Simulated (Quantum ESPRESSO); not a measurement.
## A short convergence ladder for Mn₃Ge (Pm-3m, 4 atoms in the cell)

```xyz
4
Lattice="3.6405 0.0000 0.0000 0.0000 3.6405 0.0000 0.0000 0.0000 3.6405" Properties=species:S:1:pos:R:3 pbc="T T T"
Mn     0.0000     1.8203     1.8203
Mn     1.8203     0.0000     1.8203
Mn     1.8203     1.8203     0.0000
Ge     0.0000     0.0000     0.0000
```
Moments meant for the start (each program seeds them in its own way; μB, in the order of the atoms Mn Mn Mn Ge): 4.0 4.0 4.0 0.0.

Base method: LDA (PZ), GBRV 1.5 ultrasoft (LDA) pseudopotentials (plane waves; Quantum ESPRESSO 7.5).

Base settings: ecutwfc = 50 Ry; ecutrho = 400 Ry; occupations = smearing; smearing = fermi-dirac; degauss = 0.0073499 Ry; nspin = 2; potentials = {Mn: mn_lda_v1.5.uspp.F.UPF, Ge: ge_lda_v1.4.uspp.F.UPF}; K_POINTS = automatic 4 4 4 0 0 0; conv_thr = 1e-10 Ry; mixing_beta = 0.4.

**Zone-centre phonons against the cutoff**

In this ladder: ph.x.tr2_ph = 1e-14; ph.x.fildyn = dyn.G; dynmat.x.fildyn = dyn.G; dynmat.x.asr = crystal. Moved along: ecutrho.

The mesh stays at the base's, so the ladder's end is converged at best in this setting alone.

Frequencies are those of the unrelaxed cell, without the LO-TO term of polar crystals.

Only quantities that move along the ladder and can be compared are tabulated.

These are the values that this program gave, and no reference: phonons of magnets with augmentation charges are unreliable in this version.

| ecutwfc | highest zone-centre frequency (cm⁻¹) | lowest optical frequency (cm⁻¹) |
|---|---|---|
| 25 Ry | 248.5 | 79.0 |
| 35 Ry | 264.6 | 150.4 |
| 42 Ry | 262.2 | 143.4 |
| 50 Ry | 262.3 | 143.7 |

Coarsest ecutwfc that holds the lowest optical frequency within 1 cm⁻¹ of the last step, with all finer ones: 42 Ry; the step before is off by 6.7 cm⁻¹.

Coarsest ecutwfc that holds the highest zone-centre frequency within 5 cm⁻¹ of the last step, with all finer ones: 35 Ry; the step before is off by 14 cm⁻¹.

On the base run: the starting cell comes from a database of computed structures (which also holds hypothetical and non-ambient phases and stackings), without a prior relaxation at this level. Its lattice was rescaled by up to half a per cent. The magnetic order is the one reached from the typed start; others were not searched systematically. In the base run, with a pressure of about -15 GPa the cell is away from its equilibrium volume at this level. Without a gap this mesh is coarse (it stands for a supercell whose shortest vector is 15 Å).
